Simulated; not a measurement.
# (GaSb)n/(InP)m (001) superlattices, zinc blende type

Atoms and period relaxed at a fixed in-plane lattice; gaps on the mesh and listed points. Materials are held in the type named, stable or not.

Level of theory: PBE (plane waves to 420 eV, PAW). No spin–orbit coupling; with elements this heavy it can move edges by tenths of an eV.

| n/m | in-plane lattice | period (Å) | PBE gap (eV) |
|---|---|---|---|
| (1) 6/6 | GaSb | 35.67 | 0.00 |
| (2) 3/1 | InP | 12.64 | 0.00 |
| (3) 4/10 | InP | 42.67 | 0.00 |
| (4) 5/7 | InP | 36.94 | 0.00 |
| (5) 6/6 | InP | 37.17 | 0.00 |
| (6) 9/5 | InP | 43.82 | 0.00 |
